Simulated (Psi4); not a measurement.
Psi4 1.11, HF/def2-svp, scf_type pk: Al(Me)3(OH2) (O.[CH3][Al]([CH3])[CH3]), 16 atoms. The geometry is a generated start, not checked to be a minimum at this level.

* **task**: energy
* **method**: scf
* **basis**: def2-svp
* **memory**: 7 GB
* **e_convergence**: 1e-08
* **d_convergence**: 1e-07
* **guess**: auto, which took SAD (default)
* **diis_max_vecs**: 10 (default)
* **scf_initial_accelerator**: adiis (default)
* **basis functions**: 129

```xyz
16

Al     0.1088    -0.1206    -0.0984
C      1.1020     1.3910    -0.9775
H      1.8273     1.0085    -1.7003
H      1.6862     2.0006    -0.2787
H      0.4683     2.0876    -1.5372
C      1.0916    -1.1117     1.3494
H      1.4928    -0.4709     2.1423
H      1.9532    -1.6488     0.9446
H      0.4781    -1.8673     1.8487
C     -1.3428    -1.0517    -1.1314
H     -1.9339    -0.3812    -1.7658
H     -2.0575    -1.5998    -0.5093
H     -0.9212    -1.7966    -1.8108
O     -1.1110     0.9358     1.0212
H     -2.0600     1.0075     0.8939
H     -0.7818     1.6177     1.6091
```
Charge 0, spin multiplicity 1.

The reference run uses exact four-centre integrals (scf_type = pk). Single runs; times are not shown.

Settings tried, all else as in the reference:
- scf_type = dfdirj+cosx, cosx_radial_points_final = 75, cosx_spherical_points_final = 302
- scf_type = cd, cholesky_tolerance = 0.0001 (default)
- scf_type = dfdirj+snlink
- scf_type = cd, cholesky_tolerance = 0.01
- scf_type = dfdirj+cosx, cosx_radial_points_final = 25, cosx_spherical_points_final = 50
- scf_type = cd, cholesky_tolerance = 1e-06
- scf_type = dfdirj+cosx, cosx_radial_points_final = 50, cosx_spherical_points_final = 194
- scf_type = dfdirj+cosx
- scf_type = mem_df
- scf_type = cd, cholesky_tolerance = 1e-05
- scf_type = cd, cholesky_tolerance = 0.001
- scf_type = dfdirj+link

Question: Sort the settings: which keep to the reference within 1.0 meV/atom in energy, and which don't?

Answer: Within it: scf_type = cd, cholesky_tolerance = 1e-06; scf_type = cd, cholesky_tolerance = 1e-05; scf_type = dfdirj+cosx, cosx_radial_points_final = 75, cosx_spherical_points_final = 302; scf_type = dfdirj+cosx, cosx_radial_points_final = 50, cosx_spherical_points_final = 194; scf_type = mem_df; scf_type = dfdirj+snlink; scf_type = dfdirj+link; scf_type = cd, cholesky_tolerance = 0.0001 (default); scf_type = dfdirj+cosx. Outside: scf_type = cd, cholesky_tolerance = 0.001; scf_type = dfdirj+cosx, cosx_radial_points_final = 25, cosx_spherical_points_final = 50; scf_type = cd, cholesky_tolerance = 0.01.

```json
[
 {"setting": "scf_type = cd, cholesky_tolerance = 1e-06", "energy against the reference": "+0.014 meV/atom"},
 {"setting": "scf_type = cd, cholesky_tolerance = 1e-05", "energy against the reference": "+0.024 meV/atom"},
 {"setting": "scf_type = dfdirj+cosx, cosx_radial_points_final = 75, cosx_spherical_points_final = 302", "energy against the reference": "−0.049 meV/atom"},
 {"setting": "scf_type = dfdirj+cosx, cosx_radial_points_final = 50, cosx_spherical_points_final = 194", "energy against the reference": "−0.080 meV/atom"},
 {"setting": "scf_type = mem_df", "energy against the reference": "+0.12 meV/atom"},
 {"setting": "scf_type = dfdirj+snlink", "energy against the reference": "−0.20 meV/atom"},
 {"setting": "scf_type = dfdirj+link", "energy against the reference": "−0.23 meV/atom"},
 {"setting": "scf_type = cd, cholesky_tolerance = 0.0001 (default)", "energy against the reference": "−0.36 meV/atom"},
 {"setting": "scf_type = dfdirj+cosx", "energy against the reference": "−0.50 meV/atom"},
 {"setting": "scf_type = cd, cholesky_tolerance = 0.001", "energy against the reference": "+3.8 meV/atom"},
 {"setting": "scf_type = dfdirj+cosx, cosx_radial_points_final = 25, cosx_spherical_points_final = 50", "energy against the reference": "+15 meV/atom"},
 {"setting": "scf_type = cd, cholesky_tolerance = 0.01", "energy against the reference": "+67 meV/atom"}
]
```

Total energies are compared; such shifts often cancel in part in energy differences. The DFDIRJ builders fit J, which adds its shift to that of exchange. Psi4 runs the final COSX grid once, on the density of the start grid. Also tried and not ranked: scf_type = direct (same energy as a listed run). The tolerance is a choice made for this comparison.
